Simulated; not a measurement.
## Short convergence ladders for NiPtF₆ (R3, 8 atoms in the cell)

```
CELL_PARAMETERS angstrom
      2.46330     1.42219     4.56441
     -2.46330     1.42219     4.56441
      0.00000    -2.84437     4.56441
ATOMIC_POSITIONS crystal
  Ni 0.00365 0.00365 0.00365
  Pt 0.50000 0.50000 0.50000
  F  0.90388 0.25259 0.59311
  F  0.09612 0.74741 0.40689
  F  0.59311 0.90388 0.25259
  F  0.40689 0.09612 0.74741
  F  0.25259 0.59311 0.90388
  F  0.74741 0.40689 0.09612
```
Moments meant for the start (each program seeds them in its own way; μB, in the order of the atoms Ni Pt F F F F F F): 2.0 0.0 0.0 0.0 0.0 0.0 0.0 0.0.

Base method: PBEsol, default PAW files made with PBE (plane waves).

Base settings: basis.ecutwfc = 420 eV; kpoints.mp_grid.grid = 5 5 5; hamiltonian.xc = pbesol; hamiltonian.pseudopotentials = {kind: paw} (the program's default PAW files); magnetization.spin_polarized = true; scf.occupations.method = fermi_dirac; scf.occupations.width = 0.02 eV.

The count of work is k-points × plane waves × bands × iterations; it is no time. Core times come from one kind of shared machine, to one figure; runs under 30 s give none.

**The k-point mesh**

The second cell is the first with its lattice scaled by 0.98.

Only quantities that move along the ladder and can be compared are tabulated.

| kpoints.mp_grid.grid | free energy less the last step's (meV/atom) | energy of the compressed cell less the first (meV/atom) | largest difference of a force vector from the last step's (eV/Å) | gap on the mesh (eV) | count of work / last | core time / last (rough) |
|---|---|---|---|---|---|---|
| 2 2 2 | 0.93 | 7.54 | 0.041 | 0.937 | 0.0080 | – |
| 3 3 3 | 0.07 | 7.10 | 0.002 | 0.989 | 0.013 | – |
| 4 4 4 | 0.06 | 7.03 | 0.000 | 0.956 | 0.030 | – |
| 5 5 5 | 0.01 | 7.13 | 0.000 | 0.970 | 0.050 | 0.05 |
| 7 7 7 | 0.00 | 7.11 | 0.000 | 0.964 | 0.13 | 0.1 |
| 9 9 9 | 0.01 | 7.09 | 0.000 | 0.961 | 0.27 | 0.3 |
| 10 10 10 | 0.00 | 7.10 | 0.000 | 0.956 | 0.37 | 0.4 |
| 12 12 12 | 0.00 | 7.11 | 0.000 | 0.956 | 0.63 | 0.6 |
| 14 14 14 | 0.00 | 7.12 | 0.000 | 0.956 | 1.0 | 1 |

Coarsest kpoints.mp_grid.grid that holds the forces within 0.005 eV/Å of the last step, with all finer ones: 3 3 3, at 0.013 of the last step's count of work; the step before is off by 0.041 eV/Å.

Coarsest kpoints.mp_grid.grid that holds the free energy within 0.5 meV/atom of the last step, with all finer ones: 3 3 3, at 0.013 of the last step's count of work; the step before is off by 0.93 meV/atom.

The gap on the mesh jumps up and down from mesh to mesh; it is no smooth measure of convergence.

**Shifted k-point meshes**

In this ladder: kpoints.mp_grid.shift = 0.5 0.5 0.5.

Shifted meshes do not hold Γ, so a gap read on them misses any band edge there.

Only quantities that move along the ladder and can be compared are tabulated.

| kpoints.mp_grid.grid | largest difference of a force vector from the last step's (eV/Å) | gap on the mesh (eV) | count of work / last | core time / last (rough) |
|---|---|---|---|---|
| 2 2 2 | 0.019 | 1.157 | 0.0058 | – |
| 3 3 3 | 0.001 | 1.050 | 0.015 | – |
| 4 4 4 | 0.000 | 1.000 | 0.032 | – |
| 6 6 6 | 0.000 | 0.976 | 0.10 | 0.1 |
| 8 8 8 | 0.000 | 0.967 | 0.24 | 0.2 |
| 10 10 10 | 0.000 | 0.963 | 0.46 | 0.4 |
| 12 12 12 | 0.000 | 0.961 | 0.79 | 0.8 |
| 13 13 13 | 0.000 | 0.962 | 1.0 | 1 |

Coarsest kpoints.mp_grid.grid that holds the forces within 0.005 eV/Å of the last step, with all finer ones: 3 3 3, at 0.015 of the last step's count of work; the step before is off by 0.019 eV/Å.

**The width of Fermi-Dirac smearing**

The mesh stays at the base's, so the ladder's end is converged at best in this setting alone.

The crystal has a gap of about 1 eV at narrow width, so narrow widths need no finer mesh here, as they would in a metal.

Only quantities that move along the ladder and can be compared are tabulated; pressure and forces are left out.

The magnetic state is not the same in all runs (site moments differ, or a search went on to a lower state), so steps between rows are not convergence errors alone.

```csv
scf.occupations.width,free energy less the last step's (meV/atom),energy extrapolated to zero width less the last step's (meV/atom),net moment (μB/atom)
1 eV,-638.65,8.67,0.000
0.5 eV,-119.17,53.42,0.157
0.2 eV,-4.24,5.25,0.248
0.1 eV,0.00,0.00,0.250
```

Widest scf.occupations.width that holds the energy extrapolated to zero width within 2 meV/atom: not settled: the last two steps still differ by 5.2 meV/atom, over half the tolerance, so the ladder does not show it.

Widest scf.occupations.width that holds the net moment within 0.02 μB/atom of the last step, with all finer ones: 0.2 eV; the step before is off by 0.093 μB/atom.

Widest scf.occupations.width that holds the free energy within 5 meV/atom: not settled: the last two steps still differ by 4.2 meV/atom, over half the tolerance, so the ladder does not show it.

On the base run: the starting cell comes from a database of computed structures (which also holds hypothetical and non-ambient phases and stackings), without a prior relaxation at this level. Its lattice was rescaled by up to half a per cent. One atom was moved a little off its site on purpose. Spin-orbit coupling is off. With one magnetic atom in the cell only a parallel order is possible. The program's pressure includes its estimate of the finite-basis (Pulay) stress.

Keys are those of the program.
